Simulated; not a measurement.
System: SiO2 (within 0.1 Å of C222₁, No. 20, 12 atoms in the cell; start mp-972808; a measured phase of this formula has another space group). Method: PBE0 (PAW).

Settings: plane-wave cutoff 500 eV, 6×4×6 k mesh (along the axes of the cell as run), gaussian smearing 0.02 eV, scalar-relativistic PAW data made under PBE.

Cell (relaxed with r²SCAN):

Space group P2₁ (No. 4); a = 4.9352 Å, b = 8.2158 Å, c = 5.0507 Å, α = γ = 90.00°, β = 119.21°

| atom | site | symmetry | x | y | z |
|---|---|---|---|---|---|
| Si | 2a | 1 | 0.4254 | 0.4380 | 0.6714 |
| Si | 2a | 1 | 0.2469 | 0.0637 | 0.6731 |
| O | 2a | 1 | 0.5549 | 0.4527 | 0.4346 |
| O | 2a | 1 | 0.3459 | 0.2508 | 0.6915 |
| O | 2a | 1 | 0.1191 | 0.5487 | 0.5632 |
| O | 2a | 1 | 0.3104 | 0.0012 | 0.0012 |

Predict the band gap.


band gap: 8.25 eV (on the SCF k mesh)

Note: cell and atoms aren't relaxed at this level (largest force component 0.06 eV/Å).

The result took very roughly 22 core-minutes.

A start named mp-… is a Materials Project structure, which need not be a measured phase.
